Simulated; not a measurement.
Start of a relaxation of bcc Mo (1 1 0) on 3C silicon carbide (0 0 1) (film strained to the substrate, faces as cut), prepared with a machine-learned potential:

```xyz
53
Lattice="9.2914 0.0000 0.0186 0.0000 3.0971 -0.0188 1.0831 0.6208 23.7772" Properties=species:S:1:pos:R:3 pbc="T T T"
C      6.3099     1.6246     1.9477
C      3.1915     1.3764     2.0622
C      9.4064     1.3823     2.1009
C      6.2425     1.5172     6.4249
C      3.1623     1.5270     6.4243
C      9.3451     1.4986     6.4305
C      4.7412     3.0600     4.1977
C      1.6291     2.9930     4.2360
C      7.7918     3.0615     4.2152
C      6.2528     1.4593    10.7563
C      3.1695     1.7880    10.8655
C      9.3508     1.4226    10.8196
C      4.6852     3.1248     8.6087
C      1.6058     3.1122     8.6304
C      7.8013     3.0216     8.5937
Si     6.2764     3.1609     3.0713
Si     3.1800     2.9517     3.1571
Si     9.3679     2.9584     3.1910
Si     7.9631     1.7508     0.9821
Si     4.6767     1.7450     0.9364
Si     1.6613     0.8896     1.0225
Si     6.2362     3.0705     7.5075
Si     3.1412     3.0905     7.5130
Si     9.3626     3.0546     7.5195
Si     7.7910     1.5186     5.3324
Si     4.7096     1.5184     5.3157
Si     1.6148     1.4608     5.3405
Si     6.4559     3.0055    11.8182
Si     3.4379     3.3581    11.9376
Si     9.1279     2.9711    11.8840
Si     7.8149     1.4739     9.6668
Si     4.6835     1.5927     9.6989
Si     1.6269     1.5815     9.7440
Mo     2.9888     2.2754    14.0499
Mo     7.6969     2.4295    13.9021
Mo     0.7510     0.9327    13.9228
Mo     5.2681     0.8193    13.8032
Mo     0.7046     2.4452    16.1362
Mo     5.3928     2.4217    16.0800
Mo     7.6815     0.8742    16.0882
Mo     3.0718     0.8360    16.1980
Mo     7.7087     2.4346    18.3330
Mo     3.0467     2.4480    18.3657
Mo     5.4041     0.8913    18.3295
Mo    10.0086     0.8976    18.3864
Mo     5.3472     2.4677    20.5267
Mo    10.0134     2.4690    20.6299
Mo     3.0176     0.9851    20.5786
Mo     7.6906     0.8933    20.5697
Mo     3.0301     2.8318    22.7912
Mo     7.5906     2.4351    22.7154
Mo     9.9243     0.9234    22.9105
Mo     5.3110     0.8933    22.7888
```

Method: PBE (plane waves to 420 eV, PAW). Scalar-relativistic, without spin–orbit coupling; the runs are not spin-polarised. Its k-point mesh 3×8×1, Fermi–Dirac width 0.05 eV.

Held fixed: cell quantities a, b, gamma; free forces relaxed under 0.04 eV/Å.

What does it relax into, and how much energy is released?

The energy falls by 1.619 eV, and the end has space group P1.

```xyz
53
Lattice="9.2913 0.0003 0.0464 0.0001 3.0967 -0.0543 1.1532 0.3506 24.1849" Properties=species:S:1:pos:R:3 pbc="T T T"
C      6.3799     1.4563     2.1305
C      3.2737     1.3705     2.1915
C      9.4861     1.3692     2.2247
C      6.3502     1.4713     6.5493
C      3.2590     1.4748     6.5434
C      9.4651     1.4768     6.5711
C      4.8271     2.9836     4.3236
C      1.7251     2.9823     4.3260
C      7.9085     2.9866     4.3443
C      6.3532     1.5308    10.8603
C      3.2694     1.6321    10.9857
C      9.3896     1.4993    10.9402
C      4.7888     3.0703     8.7057
C      1.7102     3.0660     8.7368
C      7.8982     3.0477     8.6830
Si     6.3742     3.0041     3.2194
Si     3.2760     2.9462     3.2452
Si     9.4727     2.9461     3.2816
Si     7.9782     1.4503     1.0565
Si     4.7918     1.4670     1.0330
Si     1.7396     1.2105     1.0517
Si     6.3449     3.0402     7.6107
Si     3.2479     3.0419     7.6173
Si     9.4664     3.0440     7.6419
Si     7.9089     1.4575     5.4707
Si     4.8144     1.4544     5.4481
Si     1.7213     1.4532     5.4413
Si     6.4110     3.0908    11.9416
Si     3.4853     3.2362    12.0902
Si     9.1584     3.0440    12.0135
Si     7.8902     1.5140     9.7878
Si     4.7955     1.5454     9.8225
Si     1.7007     1.5385     9.8798
Mo     2.9728     2.0199    14.2930
Mo     7.6486     2.3281    14.1593
Mo     0.7375     0.5119    14.3013
Mo     5.2634     0.4430    14.2239
Mo     0.6494     2.1736    16.4259
Mo     5.3157     2.1533    16.4056
Mo     7.6195     0.5977    16.3978
Mo     2.9874     0.5835    16.4805
Mo     7.6121     2.1915    18.6377
Mo     2.9726     2.1897    18.6287
Mo     5.3103     0.6374    18.6497
Mo     9.9178     0.6341    18.6898
Mo     5.2603     2.2321    20.8371
Mo     9.9497     2.2418    20.8751
Mo     2.9615     0.7172    20.8315
Mo     7.6024     0.6368    20.9014
Mo     2.9494     2.4889    23.0003
Mo     7.5929     2.2587    23.0023
Mo     9.8657     0.6042    23.1311
Mo     5.3205     0.5984    23.0997
```
